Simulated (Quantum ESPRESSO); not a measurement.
Worked example: self-consistent single point of Sc (P-1, 2 atoms in the cell) in Quantum ESPRESSO

Method of the run: LDA (PZ), GBRV 1.5 ultrasoft (LDA) pseudopotentials (plane waves; Quantum ESPRESSO).

Input as run:

```fortran
&control
 calculation = 'scf'
 prefix = 'scf'
 outdir = './out'
 pseudo_dir = './'
 tprnfor = .true.
 tstress = .true.
/
&system
 ibrav = 0
 nat = 2
 ntyp = 1
 ecutwfc = 50
 ecutrho = 400
 occupations = 'smearing'
 smearing = 'fermi-dirac'
 degauss = 0.0073499
 nspin = 2
 starting_magnetization(1) = 0.091
/
&electrons
 conv_thr = 1.0d-10
 mixing_beta = 0.3
/
ATOMIC_SPECIES
Sc    44.9559  sc_lda_v1.uspp.F.UPF
ATOMIC_POSITIONS alat
Sc    0.0100125000    0.5696740828    0.3896258646
Sc    0.4899875000    0.2963512816    1.2306152618
K_POINTS automatic
6 6 4  0 0 0
CELL_PARAMETERS angstrom
   3.2912200000     0.0000000000     0.0000000000
  -1.6456100000     2.8502800000     0.0000000000
   0.0000000000     0.0000000000     5.3325700000
```

The program printed (abridged):

```
     Message from routine setup:
     using ibrav=0 with symmetry is DISCOURAGED, use correct ibrav instead
     G-vector sticks info
     --------------------
     sticks:   dense  smooth     PW     G-vecs:    dense   smooth      PW
     Sum        1069     517    163                45665    16017    2731

     bravais-lattice index     =            0
     lattice parameter (alat)  =       6.2195  a.u.
     unit-cell volume          =     337.5807 (a.u.)^3
     number of atoms/cell      =            2
     number of atomic types    =            1
     number of electrons       =        22.00
     number of Kohn-Sham states=           15
     kinetic-energy cutoff     =      50.0000  Ry
     charge density cutoff     =     400.0000  Ry
     scf convergence threshold =      1.0E-10
     mixing beta               =       0.3000
     number of iterations used =            8  plain     mixing
     Exchange-correlation= SLA  PZ   NOGX NOGC
                           (   1   1   0   0   0   0   0)

     crystal axes: (cart. coord. in units of alat)
               a(1) = (   1.000000   0.000000   0.000000 )
               a(2) = (  -0.500000   0.866025   0.000000 )
               a(3) = (   0.000000   0.000000   1.620241 )

     reciprocal axes: (cart. coord. in units 2 pi/alat)
               b(1) = (  1.000000  0.577350 -0.000000 )
               b(2) = (  0.000000  1.154701  0.000000 )
               b(3) = (  0.000000 -0.000000  0.617192 )

     ./sc_lda_v1.uspp.F.UPF
     Pseudo is Ultrasoft + core correction, Zval = 11.0
     Using radial grid of  849 points,  6 beta functions with:
     Q(r) pseudized with  6 coefficients,  rinner =    1.200   1.200   1.200
                                                       1.200   1.200

     atomic species   valence    mass     pseudopotential
     Sc               11.00    44.95590     Sc( 1.00)

     Starting magnetic structure
     atomic species   magnetization
     Sc              0.091

      2 Sym. Ops., with inversion, found

   Cartesian axes

     site n.     atom                  positions (alat units)
         1        Sc     tau(   1) = (   0.0100125   0.5696741   0.3896259  )
         2        Sc     tau(   2) = (   0.4899875   0.2963513   1.2306153  )

     number of k points=    76  Fermi-Dirac smearing, width (Ry)=  0.0073
                       cart. coord. in units 2pi/alat
        k(    1) = (   0.0000000   0.0000000   0.0000000), wk =   0.0069444
        k(    2) = (   0.0000000   0.0000000   0.1542980), wk =   0.0138889
        k(    3) = (   0.0000000   0.0000000  -0.3085960), wk =   0.0069444
   [... 73 lines left out ...]

     Dense  grid:    45665 G-vectors     FFT dimensions: (  40,  40,  72)

     Smooth grid:    16017 G-vectors     FFT dimensions: (  27,  27,  45)

     Initial potential from superposition of free atoms

     starting charge      21.9959, renormalised to      22.0000

     Self-consistent Calculation

     iteration #  1     ecut=    50.00 Ry     beta= 0.30
     Davidson diagonalization with overlap
     ethr =  1.00E-02,  avg # of iterations =  1.9

     Threshold (ethr) on eigenvalues was too large:
     Diagonalizing with lowered threshold

     Davidson diagonalization with overlap
     ethr =  1.55E-04,  avg # of iterations =  2.6

     total energy              =    -188.59909980 Ry
     estimated scf accuracy    <       0.03885985 Ry

     total magnetization       =     0.92 Bohr mag/cell
     absolute magnetization    =     0.92 Bohr mag/cell

     iteration #  2     ecut=    50.00 Ry     beta= 0.30
     Davidson diagonalization with overlap
     ethr =  1.77E-04,  avg # of iterations =  1.3

     total energy              =    -188.60573100 Ry
     estimated scf accuracy    <       0.01251983 Ry

     total magnetization       =     0.84 Bohr mag/cell
     absolute magnetization    =     0.84 Bohr mag/cell

     iteration #  3     ecut=    50.00 Ry     beta= 0.30
     Davidson diagonalization with overlap
     ethr =  5.69E-05,  avg # of iterations =  2.3

     total energy              =    -188.60990018 Ry
     estimated scf accuracy    <       0.00362322 Ry

     total magnetization       =     0.71 Bohr mag/cell
     absolute magnetization    =     0.71 Bohr mag/cell

   [... 11 blocks of this kind left out ...]

     iteration # 15     ecut=    50.00 Ry     beta= 0.30
     Davidson diagonalization with overlap
     ethr =  1.51E-12,  avg # of iterations =  5.1

     total energy              =    -188.61247860 Ry
     estimated scf accuracy    <          5.8E-10 Ry

     total magnetization       =    -0.00 Bohr mag/cell
     absolute magnetization    =     0.00 Bohr mag/cell

     iteration # 16     ecut=    50.00 Ry     beta= 0.30
     Davidson diagonalization with overlap
     ethr =  1.51E-12,  avg # of iterations =  2.8

     Magnetic moment per site  (integrated on atomic sphere of radius R)
     atom   1 (R=0.394)  charge=  9.5735  magn= -0.0000
     atom   2 (R=0.394)  charge=  9.5735  magn= -0.0000

     End of self-consistent calculation

     Number of k-points >= 100: set verbosity='high' to print the bands.

     the Fermi energy is     8.7951 ev

!    total energy              =    -188.61247860 Ry
     estimated scf accuracy    <          7.4E-12 Ry
     smearing contrib. (-TS)   =      -0.00930239 Ry
     internal energy E=F+TS    =    -188.60317621 Ry

     The total energy is F=E-TS. E is the sum of the following terms:
     one-electron contribution =     -78.87660855 Ry
     hartree contribution      =      42.79641786 Ry
     xc contribution           =     -26.21008198 Ry
     ewald contribution        =    -126.31290354 Ry

     total magnetization       =    -0.00 Bohr mag/cell
     absolute magnetization    =     0.00 Bohr mag/cell

     convergence has been achieved in  16 iterations

     Forces acting on atoms (cartesian axes, Ry/au):

     atom    1 type  1   force =    -0.00335418    0.00251777    0.01012765
     atom    2 type  1   force =     0.00335418   -0.00251777   -0.01012765

     Total force =     0.015502     Total SCF correction =     0.000010

          total   stress  (Ry/bohr**3)                   (kbar)     P=      -50.88
  -0.00028073  -0.00001775  -0.00000860          -41.30       -2.61       -1.26
  -0.00001775  -0.00030876   0.00000647           -2.61      -45.42        0.95
  -0.00000860   0.00000647  -0.00044807           -1.26        0.95      -65.91

   JOB DONE.
```

The run converged in 16 iterations.

The starting cell comes from a database of computed structures (which also holds hypothetical and non-ambient phases and stackings), without a prior relaxation at this level. Its atoms were displaced at random from the sites of space group no. 194. The starting moments vanished: the run ended non-magnetic. With a pressure of about -5 GPa the cell is away from its equilibrium volume at this level.

Cost on one core of a shared machine: roughly 3 min.
